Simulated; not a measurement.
The reference is Ge in the diamond structure (space group Fd-3m, No. 227; a = 5.7617 Å). Axes: x, y, z lie along the cube axes.

All numbers come from PBE/PAW, no SOC.

For the base:

The pressure comes out as 0.0 GPa and the shortest interatomic distance is 2.495 Å.

The change: tensile biaxial strain of 1.25 % in the plane normal to [111], as in epitaxy on a mismatched substrate; the out-of-plane cell vector and the atoms relax.

Estimate the effect on the pressure, energy relative to the base and shortest interatomic distance.

The pressure (mean of the normal stresses, compression positive) goes from zero to -1.1 GPa; the energy increases by 3.2 meV/atom; the shortest interatomic distance goes up by 0.0035 Å (2.495 Å → 2.498 Å).

Stability against distortions was not tested.
